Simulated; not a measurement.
(Sc,Zr)Al3 alloys, Cu3Au (L1_2) type start, 16-atom cells

Cells and atoms relaxed. Order is of the mixed sites (0 random, negative unlike neighbours favoured); cells of high symmetry are ordered arrangements. Sheared cells and those that changed their type are left out. Enthalpies are against end members in the Cu3Au (L1_2) type type. The Cu3Au (L1_2) type type need not be the stable form of every end member, so that mixing against the stable forms can cost more.

Computed with PBE (plane waves to 420 eV, PAW). No spin–orbit coupling.

| site fractions | space group | order in the first shell | volume (Å³/atom) | mixing enthalpy (meV a site of the first mixed sublattice) |
|---|---|---|---|---|
| (1) Sc 0.250, Zr 0.750 | Im-3m | -0.33 | 17.30 | -19 |
| (2) Sc 0.500, Zr 0.500 | P4/mmm | -0.33 | 17.29 | -41 |
| (3) Sc 0.500, Zr 0.500 | P4/mmm | -0.33 | 17.29 | -41 |
| (4) Sc 0.750, Zr 0.250 | Im-3m | -0.33 | 17.28 | -33 |
